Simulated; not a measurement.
## an ordered model of crystalline InGaZnO4 (ordered Ga and Zn layers): the defect H on the O site

These are PBE, PAW (plane waves to 420 eV) values and carry that method's errors. The supercell holds 189 host sites (3×3×1 repeats of a cell of 21 atoms), with a 2×2×1 Γ-centred k-point sampling for the final energies. Site at the start: the O(4) site. Energies of charged states are corrected for periodic images (point charge plus alignment at distant sites). Dielectric constants: PBE linear response of the host. Host gap at this level: 1.11 eV. These values are not converged in cell size to better than tenths of an eV. Levels are measured in PBE's own, too narrow, gap. Spin–orbit coupling is left out, which matters little for this oxide's band edges. Each state is the lowest found from its start.

Charges with a result: +1, 0, −1. Others weren't obtained, and one of them could lie lower, also by skipping a charge.

| charge | moment (μB) | point group | largest move off a lattice site (Å) | image correction with alignment (eV) |
|---|---|---|---|---|
| +1 | not spin-polarised | C3v | 0.40 | 0.05 |
| 0* | quenched | C3v | 0.41 | – |
| −1* | not spin-polarised | C3v | 0.41 | – |

* At this level the carrier isn't localised at the defect: at charge 0 electrons occupy the conduction band; at charge −1 electrons occupy the conduction band. Such a state is shallow or no state of the defect, and this cell gives it no level.

Point groups are those of the whole cell at tolerances of 0.03 and 0.1 Å ("near" where only the looser one holds); none is given for unsettled states.

Starting moments that weren't kept: charge 0 began with 1 μB and ended with 0.0.

Flagged in the runs: a doubtful potential alignment, a host whose relaxation on this sampling wasn't shown to rest.
